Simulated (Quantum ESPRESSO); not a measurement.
Quantum ESPRESSO 7.5, DFT, PBE, plane waves, SSSP 1.1.2 efficiency PBE: Al(100) slab of 7 layers, 1x1, atoms displaced (Al7), unrelaxed, 7 atoms. Basis and mesh were picked for this test and aren't claimed converged.

- cell: 2.86, 2.86, 28.15 Å; 90, 90, 90°
- distance to the nearest atom: 2.64 to 2.77 Å
- task: scf
- k mesh: 6×6×1
- ecutwfc: 45 Ry
- ecutrho: 360 Ry
- occupations: smearing
- smearing: mv
- degauss: 0.02 Ry
- conv_thr: 7e-09 Ry
- tprnfor: true
- tstress: false
- k-point pools (-nk): 8
- diagonalization: david (default)
- k-points computed: 20
- bands: 15
- electrons: 21
- G-vectors of the density: 179917
- FFT grid: 36×36×324

One run each.

All on 8 ranks. Base settings, kept where nothing else is said: mixing_mode = plain (default), mixing_beta = 0.7 (default), mixing_ndim = 8 (default). The settings tried:
- mixing_ndim = 4
- mixing_mode = local-TF, mixing_beta = 0.4
- mixing_ndim = 16
- mixing_beta = 1
- mixing_beta = 0.1
- mixing_mode = TF, mixing_beta = 0.1
- mixing_ndim = 2
- mixing_beta = 0.2
- mixing_mode = TF
- mixing_mode = TF, mixing_beta = 0.4
- mixing_mode = local-TF
- mixing_mode = TF, mixing_beta = 1
- mixing_mode = local-TF, mixing_beta = 0.1
- mixing_mode = TF, mixing_beta = 0.2
- the base settings
- mixing_beta = 0.4
- mixing_mode = local-TF, mixing_beta = 0.2

Problem. Predict which of these converge in the fewest SCF iterations.

Solution. Fewest SCF iterations, with those close behind: mixing_beta = 0.4 (16); mixing_mode = local-TF, mixing_beta = 0.4 (16); mixing_mode = local-TF (16); mixing_beta = 0.2 (19); mixing_mode = TF, mixing_beta = 1 (19). Most among those that reach the base run's result: mixing_mode = TF, mixing_beta = 0.1 (80). No count from: mixing_ndim = 2 (unfinished when stopped at the time that we allowed, after 99 SCF iterations). All the others converged.

```json
[
 {"setting": "mixing_beta = 0.4", "SCF iterations": "16", "end": "converged"},
 {"setting": "mixing_mode = local-TF, mixing_beta = 0.4", "SCF iterations": "16", "end": "converged"},
 {"setting": "mixing_mode = local-TF", "SCF iterations": "16", "end": "converged"},
 {"setting": "mixing_beta = 0.2", "SCF iterations": "19", "end": "converged"},
 {"setting": "mixing_mode = TF, mixing_beta = 1", "SCF iterations": "19", "end": "converged"},
 {"setting": "the base settings", "SCF iterations": "20", "end": "converged"},
 {"setting": "mixing_mode = local-TF, mixing_beta = 0.2", "SCF iterations": "20", "end": "converged"},
 {"setting": "mixing_ndim = 16", "SCF iterations": "20", "end": "converged"},
 {"setting": "mixing_beta = 1", "SCF iterations": "21", "end": "converged"},
 {"setting": "mixing_beta = 0.1", "SCF iterations": "23", "end": "converged"},
 {"setting": "mixing_mode = local-TF, mixing_beta = 0.1", "SCF iterations": "24", "end": "converged"},
 {"setting": "mixing_mode = TF", "SCF iterations": "26", "end": "converged"},
 {"setting": "mixing_mode = TF, mixing_beta = 0.4", "SCF iterations": "30", "end": "converged"},
 {"setting": "mixing_ndim = 4", "SCF iterations": "32", "end": "converged"},
 {"setting": "mixing_mode = TF, mixing_beta = 0.2", "SCF iterations": "41", "end": "converged"},
 {"setting": "mixing_mode = TF, mixing_beta = 0.1", "SCF iterations": "80", "end": "converged"}
]
```
